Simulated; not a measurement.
Cubic perovskite BaHfO3 was calculated with HSE06 (PAW).

Numerical settings: plane-wave cutoff 520 eV, 6×6×6 k mesh, scalar-relativistic PAW data made under PBE.

Computed at the level's own relaxed cell.

```
BaHfO3
1.0
    4.17498     0.00000     0.00000
    0.00000     4.17498     0.00000
    0.00000     0.00000     4.17498
Ba Hf O
1 1 3
Direct
  0.00000   0.00000   0.00000
  0.50000   0.50000   0.50000
  0.50000   0.00000   0.50000
  0.00000   0.50000   0.50000
  0.50000   0.50000   0.00000
```

Task: Give the elastic tensor (Voigt notation, GPa, ions relaxed, in the Cartesian axes of the cell as printed).

Result: 
```
  338.0    85.9    85.9     0.0     0.0     0.0
   85.9   338.0    85.9     0.0     0.0     0.0
   85.9    85.9   338.0     0.0     0.0     0.0
    0.0     0.0     0.0    98.5     0.0     0.0
    0.0     0.0     0.0     0.0    98.5     0.0
    0.0     0.0     0.0     0.0     0.0    98.5
```

Note: the relaxation could not lower the start's symmetry, so the cell can be a saddle point above a distorted one.

Spin–orbit coupling is not included.

Computed values are for the static lattice.

The program is an electronic-structure code.
